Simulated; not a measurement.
**Hypothetical Fmmm Ga: uniaxial stress, 3 GPa tension along x**

The parent structure is Ga (space group Fmmm, No. 69; a = 2.825 Å, b = 4.993 Å, c = 10.321 Å; a hypothetical phase, not in the database extracts checked; relaxed with 0.1 eV smearing). Axes: x, y, z lie along a, b, c of the conventional cell.

The change: uniaxial stress, 3 GPa tension along x, with the cell and atoms free to relax against it.

Calculations: plane-wave PAW DFT at the PBE-D3(BJ) level (unnamed code 420 eV), without spin-orbit coupling. Γ-centred 24×24×24 mesh, Fermi–Dirac width 0.1 eV.

| quantity | base | changed | shift |
|---|---|---|---|
| space group | Fmmm (No. 69) | Fmmm (No. 69) | – |
| shortest interatomic distance | 2.671 Å | 2.654 Å | -0.017 Å |
| energy relative to the base (free energy F) | 0 meV/atom | +8.5 meV/atom | +8.5 meV/atom |
| band gap | zero | zero | – |
| strain response (xx, yy, zz) | – | (+86.31, −44.82, −0.53) % | – |

Final structure:

```xyz
2
Lattice="0.0000 1.3775 5.1333 2.6317 0.0000 5.1333 2.6317 1.3775 0.0000" Properties=species:S:1:pos:R:3 pbc="T T T"
Ga     2.6317     1.3775     8.9398
Ga     2.6317     1.3775     1.3269
```

Cost of the whole job for the changed cell (relaxation, final SCF and bands): about 50 core-minutes (a rough figure).

Beyond what the load breaks, stability against distortions was not tested. The base started from a hypothetical black-phosphorus-type cell (Cmce, but not α-Ga, which has the same space group) and relaxed to Fmmm at this level. Under uniaxial stress, 3 GPa tension along x the cell switched its orientation: it is the same Fmmm structure with the short and long in-plane axes exchanged, so that the long one (5.263 Å) now lies along x and the short one (2.755 Å) along y. The large strains reflect this exchange, not an elastic response.
